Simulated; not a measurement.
Structure of amorphous La₃₆O₅₄ (periodic cell):

```
CELL_PARAMETERS angstrom
     11.61675     0.00000     0.00000
      0.00000    11.61675     0.00000
      0.00000     0.00000    11.61675
ATOMIC_POSITIONS crystal
  La 0.58744 0.03532 0.88813
  La 0.40759 0.25845 0.06122
  La 0.09612 0.65477 0.88933
  La 0.62773 0.95187 0.54226
  La 0.82136 0.71916 0.38715
  La 0.81334 0.77684 0.77013
  La 0.10344 0.27024 0.52470
  La 0.15616 0.13770 0.21826
  La 0.04832 0.43740 0.24222
  La 0.77538 0.90218 0.08410
  La 0.61448 0.40144 0.90542
  La 0.50148 0.78442 0.24719
  La 0.86107 0.46467 0.76763
  La 0.33162 0.93363 0.02610
  La 0.09126 0.32356 0.92212
  La 0.57834 0.10361 0.24968
  La 0.84277 0.60351 0.07002
  La 0.04535 0.58685 0.56420
  La 0.03677 0.96420 0.91752
  La 0.57336 0.61664 0.56104
  La 0.85794 0.13856 0.73589
  La 0.82276 0.22863 0.05686
  La 0.09101 0.81494 0.23912
  La 0.35839 0.36975 0.36316
  La 0.29697 0.12303 0.74008
  La 0.30641 0.55810 0.09584
  La 0.33520 0.79738 0.71713
  La 0.81401 0.40091 0.46464
  La 0.33470 0.46994 0.72683
  La 0.55085 0.71013 0.93234
  La 0.03231 0.92543 0.55497
  La 0.29167 0.65302 0.43311
  La 0.32844 0.99446 0.43852
  La 0.87185 0.09202 0.37685
  La 0.57731 0.25127 0.59384
  La 0.60973 0.48890 0.23130
  O  0.62395 0.67998 0.37266
  O  0.89504 0.28707 0.86810
  O  0.50507 0.29926 0.23753
  O  0.93384 0.77482 0.95764
  O  0.82277 0.58269 0.54402
  O  0.04502 0.74567 0.43784
  O  0.98212 0.40382 0.61105
  O  0.25623 0.19464 0.39990
  O  0.82624 0.91481 0.46782
  O  0.97380 0.50082 0.94626
  O  0.15834 0.46399 0.41297
  O  0.12425 0.13332 0.85556
  O  0.86138 0.52514 0.28725
  O  0.39489 0.74088 0.06944
  O  0.48239 0.46333 0.03116
  O  0.41872 0.76561 0.53145
  O  0.88831 0.79059 0.21000
  O  0.68358 0.13915 0.43665
  O  0.22604 0.29767 0.68868
  O  0.46051 0.62889 0.76414
  O  0.40598 0.56548 0.27779
  O  0.96964 0.12273 0.56675
  O  0.72342 0.58325 0.86747
  O  0.66470 0.77994 0.63435
  O  0.22498 0.48526 0.90967
  O  0.11900 0.61825 0.15614
  O  0.57045 0.94253 0.11616
  O  0.93827 0.93517 0.73334
  O  0.68917 0.85314 0.90702
  O  0.38954 0.10933 0.91873
  O  0.83968 0.05392 0.94977
  O  0.13439 0.96737 0.10387
  O  0.22600 0.96100 0.61302
  O  0.19720 0.83946 0.88119
  O  0.61970 0.41761 0.43904
  O  0.66835 0.07976 0.70635
  O  0.65646 0.67786 0.11903
  O  0.21080 0.64014 0.66914
  O  0.07420 0.00236 0.35435
  O  0.77650 0.08296 0.19671
  O  0.96644 0.28317 0.36288
  O  0.39293 0.49826 0.52883
  O  0.96767 0.64152 0.73941
  O  0.02612 0.26412 0.10476
  O  0.73732 0.42070 0.08164
  O  0.29148 0.82035 0.31377
  O  0.61161 0.21283 0.99731
  O  0.74756 0.32447 0.66193
  O  0.48903 0.33262 0.75948
  O  0.25397 0.36067 0.17495
  O  0.45044 0.88269 0.85855
  O  0.51619 0.95410 0.36662
  O  0.44585 0.08572 0.58329
  O  0.34982 0.09650 0.16894
```

Methods: PBE, scalar-relativistic without spin-orbit coupling; r2SCAN, scalar-relativistic without spin-orbit coupling. Neutral PBE cell, which sets geometry, pressure and energy: sampling: a 2×2×2 Γ-centred mesh; Fermi-Dirac width 0.02 eV; no spin polarisation.

Preparation: random packing, a CHGNet melt and quench, and a DFT relaxation. O atoms were pushed apart under 1.9 Å during the dynamics, to hinder bonds among them. The hot cell started wider than the set density and was brought back towards it in steps. It is the lowest in DFT energy of 4 quenches. It is a model cell: composition and starting density were chosen by hand, and all elements were melted together. No dispersion term was used. Its density started from a set value of 5.84 and ended at 6.21 g/cm³. Cooling (nominally 70 K/ps over its main leg) ran many orders faster than in experiment, which tends to leave more defects and strain. One small periodic cell is one sample of the glass; other quenches scatter about these values. The volume was free in the relaxation, at fixed shape.

Problem. Give the pressure, the energy against reference phases and the spacing of the highest filled and lowest empty levels.

Solution. 
```json
{
 "Pressure on a 2×2×2 Γ-centred mesh": "-0.07 GPa",
 "Largest force and stress component on that mesh (the relaxation ran on the zone centre alone)": "0.02 eV/Å and 1.6 GPa",
 "Energy relative to hexagonal La2O3 (lowest mix at this level among the phases computed, not always the ambient ones)": "0.092 eV/atom",
 "Level gap on a 2×2×2 Γ-centred mesh (PBE)": "3.36 eV",
 "Level gap at the zone centre (PBE)": "3.36 eV",
 "Level gap at the zone centre (r2SCAN)": "3.75 eV",
 "Distance between the nearest levels spread over more than a fifth of the atoms or a third of the atoms of their main element (six at least) (PBE, zone centre)": "3.45 eV"
}
```

Problem. At PBE and the zone centre, how localised are the states just below and above the Fermi level (participation number: the atoms over which a state spreads)?

Solution. The highest filled state is spread over 18.0 atoms' worth, largest on O71, with weights by element (charge in smoothed Voronoi cells) O 0.90, La 0.10. The lowest empty state is spread over 43.6 atoms' worth, largest on La15, with weights by element (charge in smoothed Voronoi cells) La 0.56, O 0.44.

At PBE the highest filled state lies right at the threshold of a fifth of the atoms, so it is at most weakly localised, and doesn't by itself show a defect.

Cut-offs for bonds: La-La 3.96 Å, La-O 3.14 Å, O-O 1.58 Å. Two cations that share two anions don't count as bonded, nor two that share one unless they lie closer than La-La 3.85 Å.
